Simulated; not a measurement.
**Cl on the O site (rock-salt CaO host)**

These are PBE, PAW (plane waves to 420 eV) values and carry that method's errors. The supercell holds 64 host sites (2×2×2 repeats of the unit cell), with a 2×2×2 shifted k-point sampling for the final energies. Site at the start: the O site. Energies of charged states are corrected for periodic images (point charge plus alignment at distant sites). Dielectric constants: PBE linear response of the host. Host gap at this level: 3.66 eV. Finite-size and sampling errors can reach tenths of an eV here. Levels are measured in PBE's own, too narrow, gap. Spin–orbit coupling is left out. Each state is the lowest found from its start.

Formation energies E_f are given with the Fermi level at the valence-band maximum. Chemical conditions: Ca-rich (Δμ(O) = -5.89 eV, Δμ(Cl) = -3.67 eV, bounded by CaCl2 (Pbcn); only phases computed here count, gases as isolated molecules at 0 K); O-rich (Δμ(O) = 0.00 eV, Δμ(Cl) = -0.73 eV, bounded by CaCl2 (Pbcn); only phases computed here count, gases as isolated molecules at 0 K). Reference phases: Cl: Cl2 molecule in a box, O: O2 molecule in a box.

```
charge         moment (μB)  point group  largest move off a lattice site (Å)  image correction with alignment (eV)  E_f, Ca-rich (eV)  E_f, O-rich (eV)
------  ------------------  -----------  -----------------------------------  ------------------------------------  -----------------  ----------------
+1      not spin-polarised           Oh                                 0.20                                  0.25              -1.59              1.36
0*                     1.0            –                                 0.20                                     –                  –                 –
−1*     not spin-polarised            –                                 0.19                                     –                  –                 –
```

* At this level the carrier isn't localised at the defect: at charge 0 electrons occupy the conduction band; at charge −1 electrons occupy the conduction band. Such a state is shallow or no state of the defect, and this cell gives it no level.

Point groups are those of the whole cell at tolerances of 0.03 and 0.1 Å ("near" where only the looser one holds); none is given for unsettled states.

All states together cost roughly 100 core-minutes.
